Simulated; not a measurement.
Output of an unnamed-code run (abridged):

```
WARN dft: RAYON_NUM_THREADS=1 ignored (pool sized by the plan → 1); use --threads N
Pseudopotentials: kind: paw
Pseudopotential: Ca, paw, valence charge 10
Pseudopotential: O, paw, valence charge 6
Crystal: 8 atoms, lattice volume = 247.142 Å³
Basis set: ecut = 420 eV, 4843 PW (Γ), exchange–correlation on 48×72×288 points (8 copies of the dense FFT grid, shifted against one another)
Bands: 40, of which v1, the nominal top of the filled ones, is band 32 counted from 1 (31 counted from 0)
Symmetry: 16 space group operations
Space group: P4/nmm (ITA 129), of the structure as read, at distance tolerance 6.3e-5 Å
k-points: 15 of 81
Initial density: superposition of atomic densities (neutral atoms: chi_scale 0, normalization atom), corrected by the library's trained network
Initial wavefunctions: pseudopotential atomic-orbital guess
Eigensolver: davidson
Functional: x = pbe(κ = 0.804, μ = 0.2195149727645171), c = pbe(β = 0.06672455060314922)
SCF iter   1: F=—  HF=-9549.945124 eV  |F-HF|=—  |Δ(HF+E_count)|=         —  Δρ=1.04e-3  dr2=3.41e-3  ethr=1.77e-3  ⟨swp⟩=12.9  Hψ=3451  notcnv=0  defer=1
all-band conjugate gradients solve this SCF's bands
preconditioner: auto → Resta (q_TF=auto, 2.178 Å⁻¹)
SCF iter   2: F=—  HF=-9549.947495 eV  |F-HF|=—  |Δ(HF+E_count)|=   2.37e-3  Δρ=9.12e-4  dr2=1.73e-3  ethr=5.33e-6  ⟨swp⟩=3.1  Hψ=1403  notcnv=0  defer=43
SCF iter   3: F=—  HF=-9549.947481 eV  |F-HF|=—  |Δ(HF+E_count)|=   1.45e-5  Δρ=2.21e-4  dr2=9.77e-5  ethr=2.70e-6  ⟨swp⟩=2.0  Hψ=839  notcnv=0  defer=43
SCF iter   4: F=—  HF=-9549.948105 eV  |F-HF|=—  |Δ(HF+E_count)|=   6.24e-4  Δρ=9.90e-5  dr2=1.95e-5  ethr=1.53e-7  ⟨swp⟩=2.0  Hψ=910  notcnv=0  defer=43
SCF iter   5: F=—  HF=-9549.948134 eV  |F-HF|=—  |Δ(HF+E_count)|=   2.87e-5  Δρ=3.90e-5  dr2=3.87e-6  ethr=3.05e-8  ⟨swp⟩=2.5  Hψ=866  notcnv=0  defer=43
SCF iter   6: F=—  HF=-9549.948134 eV  |F-HF|=—  |Δ(HF+E_count)|=   4.90e-7  Δρ=2.37e-5  dr2=1.22e-6  ethr=6.04e-9  ⟨swp⟩=2.0  Hψ=825  notcnv=0  defer=43
SCF iter   7: F=-9549.948134 eV  HF=-9549.948134 eV  |F-HF|=6.20e-8  |Δ(HF+E_count)|=   2.44e-7  Δρ=4.09e-6  dr2=3.95e-8  ethr=1.56e-10  ⟨swp⟩=11.8  Hψ=3138  notcnv=0
SCF 1 converged in 7 iterations: F = -9549.948134 eV  dr2 = 3.95e-8
SCF converged after 7 iterations
Free energy (F): -9549.948134 eV
Harris-Foulkes:  -9549.948134 eV  (|F-HF|=6.20e-8)
Internal energy: -9549.948134 eV  (E = F + TS)
E sigma→0 (E₀):  -9549.948134 eV
Fermi energy:    2.737978 eV
--- Per-component energies (eV) ---
  E_band       = -826.419173
  E_kinetic    = 1817.988102
  E_local      = -38468.544480  (includes V_loc(G=0)·N_el)
  E_nonlocal   = 445.462642
  E_hartree    = 18424.190590
  E_xc         = -850.947954
  E_vxc        = -1070.322001  (∫ρ·V_xc dr)
  E_paw        = -4064.479504  (= ΣΔE_a)
  E_vpaw       = -399.392553  (= ΣTr[D̂ρ^β])
  E_aug_tail   = 0.009595  (compensation charges beyond the density's cutoff)
  E_ewald      = 13146.372875
  E_smearing   = -0.000000  (= −TS)
  E_closure    = 0.000000  (closes the sum)
  Σ components = -9549.948134   (vs F -9549.948134, Δ=0.00e0)
--- Forces (eV/Å), atoms counted from 1 ---
  atom   1  Ca     0.00000000     0.00000000    -0.11446793
  atom   2  Ca     0.00000000    -0.00000000     0.03001624
  atom   3  Ca     0.00000000    -0.00000000    -0.03001624
  atom   4  Ca     0.00000000    -0.00000000     0.11446793
  atom   5  O      0.00000000     0.00000000     0.19530954
  atom   6  O      0.00000000     0.00000000    -0.15932469
  atom   7  O      0.00000000     0.00000000     0.15932469
  atom   8  O      0.00000000     0.00000000    -0.19530954
  max |Σ_I F_I| component: 2.78e-17 eV/Å
--- Stress (GPa, compression-positive) ---
       -1.878874       0.000000       0.000000
        0.000000      -1.878874       0.000000
        0.000000       0.000000      -0.629651
  P = ⅓ Tr σ = -1.4625 GPa (-14.625 kbar)
  The stress holds the Pulay correction. Without it, at fixed plane waves, as pw.x and ABINIT print it: P = -1.6522 GPa
--- Band table (eV; the first three rows and the last of 15) ---
  k-point 0: bands = ["-36.9280", "-36.9277", "-36.5116", "-36.4484", "-18.2200", "-18.1973", "-17.8181", "-17.7906", "-17.7906", "-17.7882", "-17.7882", "-17.5072", "-17.4772", "-17.4772", "-17.3700", "-17.3700", "-14.2212", "-14.0632", "-13.7513", [...]
  k-point 1: bands = ["-36.9241", "-36.9238", "-36.5061", "-36.4466", "-18.2283", "-18.1951", "-17.9378", "-17.8785", "-17.7834", "-17.7814", "-17.7572", "-17.6014", "-17.4685", "-17.4359", "-17.4280", "-17.3674", "-14.1189", "-13.9791", "-13.6697", [...]
  k-point 2: bands = ["-36.9141", "-36.9139", "-36.4914", "-36.4428", "-18.2642", "-18.2049", "-18.1270", "-18.0704", "-17.8174", "-17.7651", "-17.7640", "-17.7475", "-17.5033", "-17.4452", "-17.4186", "-17.3619", "-13.8776", "-13.7783", "-13.4713", [...]
  k-point 14: bands = ["-36.8675", "-36.8675", "-36.4214", "-36.4195", "-18.1247", "-18.1245", "-18.0860", "-18.0792", "-18.0743", "-18.0644", "-17.8079", "-17.7745", "-17.6611", "-17.6066", "-17.5928", "-17.5669", "-13.9954", "-13.9904", [...]
```

The structure:

```xyz
8
Lattice="3.4114 0.0000 0.0000 -3.4114 3.4114 0.0000 0.0000 0.0000 21.2366" Properties=species:S:1:pos:R:3 pbc="T T T"
Ca     0.0000     0.0000     9.4122
Ca    -1.7057     1.7057     7.0000
Ca     0.0000     0.0000    14.2366
Ca    -1.7057     1.7057    11.8244
O      0.0000     0.0000     7.0000
O     -1.7057     1.7057     9.4122
O      0.0000     0.0000    11.8244
O     -1.7057     1.7057    14.2366
```

Task: What input produced this log?

Result: Other spellings and defaults could give the same log, and not every line can be read from it. The input that was run (DFT, PBE, plane waves, default PAW files):

Unnamed-code input:
```yaml
# CaO
crystal:
  lattice:
    - [3.411387, 0.000000, 0.000000]
    - [-3.411387, 3.411387, 0.000000]
    - [0.000000, 0.000000, 21.236617]
  atoms:
    - { symbol: Ca, position_ang: [0.000000, 0.000000, 9.412217] }
    - { symbol: Ca, position_ang: [-1.705693, 1.705693, 6.999992] }
    - { symbol: Ca, position_ang: [0.000000, 0.000000, 14.236625] }
    - { symbol: Ca, position_ang: [-1.705693, 1.705693, 11.824400] }
    - { symbol: O, position_ang: [0.000000, 0.000000, 6.999992] }
    - { symbol: O, position_ang: [-1.705693, 1.705693, 9.412217] }
    - { symbol: O, position_ang: [0.000000, 0.000000, 11.824400] }
    - { symbol: O, position_ang: [-1.705693, 1.705693, 14.236625] }
basis:
  ecutwfc: 420.0 eV
kpoints:
  mp_grid:
    grid: [9, 9, 1]
hamiltonian:
  xc: pbe
  pseudopotentials:
    kind: paw
scf:
  occupations:
    method: fermi_dirac
    width: 0.02 eV
output:
  forces: true
  eigenvalues: true
  stress: true
```

The starting cell has typed, rounded lattice constants, without a prior relaxation at this level. The slab is cut from that crystal, and its faces are unrelaxed. Its lattice was rescaled by up to half a per cent. Spin polarisation is off, though cut faces can carry moments; a gap of a slab can lie between surface states.

The unnamed code is a first-principles code.
